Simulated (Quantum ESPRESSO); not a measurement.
Quick settings and what they miss: ZnS (P6_3mc, 12 atoms in the cell)

Self-consistent single point.

```yaml
crystal:
  lattice:
    - [3.88069, 0.00000, 0.00000]
    - [-1.94035, 3.36078, 0.00000]
    - [0.00000, 0.00000, 19.03550]
  atoms:
    - { symbol: Zn, position: [0.33333, 0.66667, 0.83326] }
    - { symbol: Zn, position: [0.66667, 0.33333, 0.33326] }
    - { symbol: Zn, position: [0.66667, 0.33333, 0.66686] }
    - { symbol: Zn, position: [0.33333, 0.66667, 0.16686] }
    - { symbol: Zn, position: [0.00000, 0.00000, 0.49994] }
    - { symbol: Zn, position: [0.00000, 0.00000, 0.99994] }
    - { symbol: S, position: [0.33333, 0.66667, 0.95812] }
    - { symbol: S, position: [0.66667, 0.33333, 0.45812] }
    - { symbol: S, position: [0.66667, 0.33333, 0.79171] }
    - { symbol: S, position: [0.33333, 0.66667, 0.29171] }
    - { symbol: S, position: [0.00000, 0.00000, 0.62511] }
    - { symbol: S, position: [0.00000, 0.00000, 0.12511] }
```

Method: PBE, PseudoDojo standard norm-conserving (PBE) pseudopotentials (plane waves; Quantum ESPRESSO 7.5).

Base settings: ecutwfc = 85 Ry; occupations = fixed; potentials = {Zn: Zn.upf, S: S.upf}; K_POINTS = automatic 5 5 1 0 0 0; nbnd = 86; conv_thr = 1e-10 Ry; mixing_beta = 0.4.

Tight run (finer mesh or higher cutoff; not a proven limit): ecutwfc: 85 Ry → 119 Ry; conv_thr: 1e-10 Ry → 7.3e-11 Ry; K_POINTS: automatic 5 5 1 0 0 0 → automatic 7 7 2 0 0 0. It gave top of the valence band (on the code's own zero) 6.64 eV; gap on the k-point mesh 1.93 eV; pressure -1.68 GPa; largest force (vector length) 0.011 eV/Å.

Quick runs, as changes from the base:
- A: the base itself
- B: K_POINTS: automatic 5 5 1 0 0 0 → automatic 4 4 4 0 0 0
- C: ecutwfc: 85 Ry → 42 Ry; occupations: fixed → smearing; nbnd: 86 → default; K_POINTS: automatic 5 5 1 0 0 0 → automatic 2 2 2 0 0 0; smearing: default → fermi-dirac; degauss: default → 0.036749 Ry; potentials: PseudoDojo standard norm-conserving (LDA) [LDA (PW92)]
- D: ecutwfc: 85 Ry → 51 Ry; occupations: fixed → smearing; nbnd: 86 → default; conv_thr: 1e-10 Ry → 7.3e-06 Ry; K_POINTS: automatic 5 5 1 0 0 0 → automatic 3 3 3 1 1 1; smearing: default → methfessel-paxton; degauss: default → 0.019992 Ry
- E: ecutwfc: 85 Ry → 68 Ry; occupations: fixed → smearing; nbnd: 86 → default; K_POINTS: automatic 5 5 1 0 0 0 → automatic 2 2 2 0 0 0; smearing: default → marzari-vanderbilt; degauss: default → 0.0099958 Ry

Energies are extrapolated to zero smearing width, which holds to low order in the width alone (under cold and Methfessel-Paxton smearing the free energy itself is taken).

Dashes: energy of C, another energy zero; gap of C, no gap found; pressure of D, not trusted under this conv_thr with d or f elements.

Gaps are read on each run's own mesh, which may miss the band edges.

† marks runs with another functional, U, potentials or spin treatment: their distance from the tight run is not a convergence error alone.

The count of work is k-points × plane waves × bands × iterations; it is no time. Core times come from one kind of shared machine and are given to one figure; runs under 30 s give none.

The starting cell comes from a database of computed structures (which also holds hypothetical and non-ambient phases and stackings), without a prior relaxation at this level. Its lattice was rescaled by a random factor within 2.5 % of one.

| run | energy less tight (meV/atom) | pressure less tight (GPa) | largest miss in a force vector (eV/Å) | gap on the mesh less tight (eV) | count of work / tight | core time / tight (rough) |
|---|---|---|---|---|---|---|
| A | 3.0 | 0.03 | 0.004 | -0.002 | 0.16 | 0.2 |
| B | 10.7 | 0.13 | 0.013 | -0.005 | 0.42 | 0.4 |
| C† | – | -560.31 | 0.286 | – | 0.053 | 0.04 |
| D | 3345.7 | – | 0.060 | 1.346 | 0.088 | 0.08 |
| E | 333.2 | -2.83 | 0.246 | -0.072 | 0.10 | 0.08 |

Among the runs at the tight run's level, the energy misses run from 3.0 to 3345.7 meV/atom.

Left out of this page: 1 run of the series outside the window shown, repeating another row's setting, or not comparable.
